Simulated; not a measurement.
Structure of liquid or glassy (it is in mid-quench) alumina (Al₃₆O₅₄) (periodic cell): The frame is taken from the quench, at a set temperature of 2175 K (mean kinetic temperature of the ramp that ends there 2200 K), run with the CHGNet potential and a short-range wall. O atoms were pushed apart under 1.9 Å during the dynamics, to hinder bonds among them. The volume is set by the preparation, not predicted. It is a model cell: composition and starting density were chosen by hand, and all elements were melted together. The stretch lasted under a few ps.

```xyz
90
Lattice="9.7392 0.0000 0.0000 0.0000 9.7392 0.0000 0.0000 0.0000 9.7392" Properties=species:S:1:pos:R:3 pbc="T T T"
Al     8.4940     9.4317     3.1467
Al     2.0154     1.2891     3.4147
Al     2.5024     4.0765     5.5420
Al     4.9936     5.4053     9.1566
Al     4.8766     5.0479     5.7430
Al     0.0349     6.8134     5.8679
Al     7.0710     1.2626     4.8419
Al     2.6166     2.7096     8.7021
Al     0.2296     5.0192     7.9869
Al     6.9642     7.3592     1.1139
Al     7.9346     0.8696     0.2403
Al     1.1596     0.0509     9.0825
Al     9.5000     6.1523     2.4313
Al     0.2178     3.5886     3.4394
Al     6.7894     2.9090     7.6844
Al     9.0900     7.2821     9.2808
Al     2.3704     7.2373     8.8531
Al     4.2577     7.4230     1.5784
Al     1.7616     8.7970     2.3991
Al     7.5984     4.2108     1.4389
Al     6.9303     7.7650     4.6708
Al     3.8963     7.5999     6.7116
Al     7.4388     4.3207     5.2041
Al     2.5503     4.5606     1.3095
Al     5.0119     0.6516     2.4197
Al     2.0070     9.4752     6.2860
Al     4.3808     1.7303     6.0423
Al     4.2161     0.4128     9.0171
Al     6.9163     6.7870     6.9589
Al     0.4566     2.5678     0.7669
Al     4.8437     3.3966     3.2710
Al     6.3999     8.7452     8.2611
Al     8.8102     9.7095     7.3275
Al     1.8926     6.7493     4.3144
Al     9.6236     2.5586     6.2246
Al     5.0736     2.9560     0.4442
O      4.7625     9.0841     7.3937
O      3.3758     3.6234     2.4959
O      5.5919     1.5348     3.7346
O      0.6778     5.1695     6.1897
O      4.0402     3.2212     5.2408
O      0.1523     8.3290     6.1703
O      8.6065     6.0373     0.7779
O      2.6189     7.9497     5.7439
O      3.1520     0.4971     2.5483
O      7.1717     9.4292     4.3508
O      2.4292     3.9664     7.2163
O      2.3726     8.9013     8.0627
O      1.1216     1.4744     7.3569
O      6.1674     3.8634     9.2142
O      8.4995     2.9900     0.7102
O      4.3838     8.5169     9.6009
O      7.4049     1.0264     8.4019
O      1.4874     5.5783     2.3600
O      5.9155     3.2718     1.8324
O      8.5498     5.9275     7.9315
O      1.2389     2.9717     4.6963
O      3.6443     3.7636     9.6931
O      2.8027     0.8530     5.1493
O      8.4147     3.4386     7.1622
O      7.6062     8.4302     9.4547
O      6.2469     4.8773     6.8217
O      3.1172     5.6814     5.0402
O      7.8394     6.2906     5.3534
O      8.3272     2.7801     4.5572
O      0.5827     9.5415     3.2156
O      9.6584     8.9092     8.5384
O      7.5978     8.5033     6.9727
O      3.3178     6.2781     0.6125
O      5.9441     4.5565     4.2004
O      5.3698     8.4771     2.2041
O      2.3340     1.2763     9.6637
O      1.3446     8.0132     0.7421
O      6.0053     6.6401     8.4590
O      1.2592     3.7610     9.4456
O      8.1301     7.7632     2.4108
O      0.3586     7.0259     3.9353
O      9.6632     1.0342     0.3173
O      0.8163     6.5828     8.5565
O      8.6909     0.9503     5.9453
O      5.1110     1.1953     0.6080
O      0.6651     2.2799     2.4472
O      3.8615     1.8229     7.7551
O      5.4594     7.2073     5.8573
O      6.1452     2.1752     6.1297
O      5.9990     5.8344     1.2161
O      3.1069     7.4874     2.9806
O      7.6675     0.6668     1.9119
O      3.5260     6.1347     7.9396
O      8.6098     4.7203     3.1036
```

All values below come from PBE, scalar-relativistic without spin-orbit coupling (plane waves to 420 eV, PAW). Sampling: the zone centre alone; Fermi-Dirac width 0.1 eV; no spin polarisation.

Problem. What static pressure (without the ions' kinetic part) does the frame have on this sampling and cutoff?

Solution. 5.03 GPa

Problem. Which atoms bear the largest forces, and how large is the r.m.s. force component?

Solution. Al34 (9.53 eV/Å along [0.99, 0.02, -0.16]), Al19 (8.00 eV/Å along [0.59, -0.57, -0.57]), O42 (7.09 eV/Å along [0.24, 0.97, 0.09]), Al6 (6.49 eV/Å along [-0.53, -0.85, -0.02]), Al29 (5.73 eV/Å along [0.35, -0.87, 0.35]), Al2 (5.56 eV/Å along [-0.53, 0.55, 0.64]), Al7 (5.49 eV/Å along [0.25, 0.89, 0.39]), Al8 (5.27 eV/Å along [-0.37, 0.31, -0.88]). The r.m.s. component is 1.94 eV/Å.
